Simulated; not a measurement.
Data:

```
CELL_PARAMETERS angstrom
      0.04225     2.42467     2.36251
      2.42467     0.04225     2.36251
      2.46692     2.46692     0.00000
ATOMIC_POSITIONS crystal
  B  0.00155 0.00155 0.99845
  As 0.24845 0.24845 0.25155
```

Computed with r2SCAN with spin-orbit coupling, rigid bands (plane waves, PAW). Condition of this run: uniaxial stress along [110] of -9.6 GPa (compression positive) (the target of the relaxation). How the cell was made: cell and atoms relaxed with PBEsol, then loaded as said.

Question: What conductivity effective mass do dilute holes have at 300 K?

Answer: 0.27 (x), 0.27 (y), 0.30 (z) mₑ.

Question: What conductivity effective mass do dilute electrons have at 300 K?

Answer: 0.23 (x), 0.23 (y), 2.8 (z) mₑ, from the diagonal elements of the conductivity tensor. Under this stress x and y aren't principal axes: electrons are much lighter along [110] than along [1-10].

Question: And the band gap?

Answer: 0.87 eV at this level; semilocal functionals usually fall short of the measured gap.

Rigid bands, one relaxation time for all states, no polarons. Geometry: cell and atoms relaxed with PBEsol.
